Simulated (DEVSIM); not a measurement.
Structure: Ti/Ta2O5/p-InP capacitor, at 300 K.

```tsv
layer (left to right)	material	thickness (nm)	Na (cm⁻³)
1	Ta2O5	11.0	-
2	InP	4000	2.4e16
```

Metal gate on the left, work function 4.33 eV. Fixed charge at the semiconductor interface 0 cm⁻² (in units of +e); no interface traps.

Constants are typed, rounded textbook-type inputs, not results; the design itself was drawn at random and stands for no fabricated device. Values at 300 K.

```tsv
parameter	Ta2O5	InP
gap (eV)	4.4	1.344
affinity (eV)	3.3	4.38
permittivity	24	12.5
Nc (cm⁻³)	-	5.7e17
Nv (cm⁻³)	-	1.1e19
```

Model (solved in DEVSIM): 1D Poisson equation in equilibrium, Boltzmann statistics, complete ionisation; no quantum confinement or tunnelling. Metal contacts follow the ideal Schottky-Mott rule: no Fermi-level pinning, no interface dipoles.

The substrate doping was swept, all else fixed.

| substrate doping (cm^-3) | flat-band voltage (V) | threshold voltage (band bending 2φF) (V) | minimum of the low-frequency capacitance (μF/cm²) |
|---|---|---|---|
| 1.2e15 | -1.16 | -0.20 | 0.0115 |
| 2.4e15 | -1.18 | -0.18 | 0.0160 |
| 4.8e15 | -1.19 | ___ | ___ |
| 1.2e16 | -1.22 | -0.12 | 0.0340 |
| 2.4e16 | -1.24 | -0.08 | 0.0464 |
| 4.8e16 | -1.25 | -0.04 | 0.0645 |

Task: Fill in the missing entries.

Result: 
- 4.8e15, threshold voltage (band bending 2φF) (V): -0.15
- 4.8e15, minimum of the low-frequency capacitance (μF/cm²): 0.0222
